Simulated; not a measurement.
InP under load (space group I-4m2), the program with PBEsol with spin-orbit coupling, rigid bands. Condition of this run: uniaxial stress zz = -2 GPa (compression positive) (the target of the relaxation). Band gap 0.41 eV, N_c = 2.45e17 cm⁻³ and N_v = 9.56e18 cm⁻³ at 300 K, conductivity masses along x (a = (0.00, 2.91, 3.04) Å; b = (2.91, 0.00, 3.04) Å; c = (2.91, 2.91, 0.00) Å) of 0.0470 mₑ (electrons) and 0.374 mₑ (holes). Take k_BT = 0.02585 eV.

What thermal injection velocity √(2k_BT/πm) limits a ballistic channel along the direction named?

2.48e7 cm/s for electrons and 8.80e6 cm/s for holes, a ratio of √(m_h/m_e) = 2.82, for dilute carriers.

Find the intrinsic carrier density and the intrinsic Fermi level.

n_i = √(N_c N_v) exp(−E_g/2k_BT) = 1.53e18 × exp(−7.93) = 5.5e14 cm⁻³. The level lies (k_BT/2) ln(N_v/N_c) = 47 meV from mid-gap (positive towards the conduction band). Each 0.1 eV added to the gap lowers n_i by a factor of 6.9.

Rigid bands with the computed gap; masses take one relaxation time for all states.
